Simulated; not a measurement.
MgS under load (space group I4/mmm), PBEsol, rigid bands. Condition of this run: biaxial strain xx = yy = +1.5 %, z clamped. Band gap 2.60 eV, N_c = 5.99e18 cm⁻³ and N_v = 1.07e20 cm⁻³ at 300 K, conductivity masses along z (a = (0.00, 2.63, 2.59) Å; b = (2.63, 0.00, 2.59) Å; c = (2.63, 2.63, 0.00) Å) of 0.478 mₑ (electrons) and 1.02 mₑ (holes). Take k_BT = 0.02585 eV.

**Question.** What thermal injection velocity √(2k_BT/πm) limits a ballistic channel along the direction named?

**Answer.** 7.78e6 cm/s for electrons and 5.33e6 cm/s for holes, a ratio of √(m_h/m_e) = 1.46, for dilute carriers.

**Question.** A film of it is 2 nm thick, with its normal along the direction named. Estimate the confinement energies in an infinite well.

**Answer.** ħ²π²/(2m t²) = 0.376 eV·nm²/(m/mₑ × t²) gives 197 meV for electrons and 92.2 meV for holes, so the gap would widen to about 2.89 eV. Finite barriers and nonparabolic bands lower this, and with several valleys or bands the heaviest mass along the normal sets the lowest level, not this average.

**Question.** Find the intrinsic carrier density and the intrinsic Fermi level.

**Answer.** n_i = √(N_c N_v) exp(−E_g/2k_BT) = 2.53e19 × exp(−50.29) = 3.7e-3 cm⁻³. The level lies (k_BT/2) ln(N_v/N_c) = 37 meV from mid-gap (positive towards the conduction band). Each 0.1 eV added to the gap lowers n_i by a factor of 6.9.

Rigid bands with the computed gap; masses take one relaxation time for all states. Spin-orbit coupling is left out; where it splits the top of the valence band, N_v and the p-type Seebeck coefficient come out somewhat high without it.
